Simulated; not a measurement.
The parent structure is Mg3Sb2 (space group P-3m1, No. 164; a = 4.596 Å, c = 7.272 Å).

Structures relaxed with PBE (plane waves to 420 eV, PAW, spin-orbit coupling left out).

Base:

Simulated powder pattern, Cu Kα1, λ = 1.54056 Å (kinematic, ideal powder, no thermal factors, no anomalous dispersion; the 8 strongest lines at most, above 2 %, up to 2θ = 90°):

```csv
2θ (°),I/Imax (%),hkl
22.32,33,(100)
24.46,26,(002)
25.49,100,(011)
33.35,52,(012)
39.17,53,(110)
43.69,38,(103)
46.72,27,(112)
47.32,19,(201)
```

Modification: cell and atoms relaxed at a pressure of 5 GPa.

Where do the lines fall after the change?


Simulated powder pattern, Cu Kα1, λ = 1.54056 Å (kinematic, ideal powder, no thermal factors, no anomalous dispersion; the 8 strongest lines at most, above 2 %, up to 2θ = 90°):

| 2θ (°) | I/Imax (%) | hkl |
|---|---|---|
| 23.02 | 34 | (100) |
| 25.37 | 25 | (002) |
| 26.33 | 100 | (011) |
| 34.52 | 55 | (012) |
| 40.44 | 53 | (110) |
| 45.30 | 35 | (103) |
| 48.35 | 26 | (112) |
| 48.91 | 18 | (201) |

The indices refer to the base's conventional cell; one index is shown for lines that coincide.

Load acts through the strain it causes; cell and atoms are relaxed under it. No phonon test of stability was made. Competing high-pressure phases were not computed.

The program is a code for electronic structure.
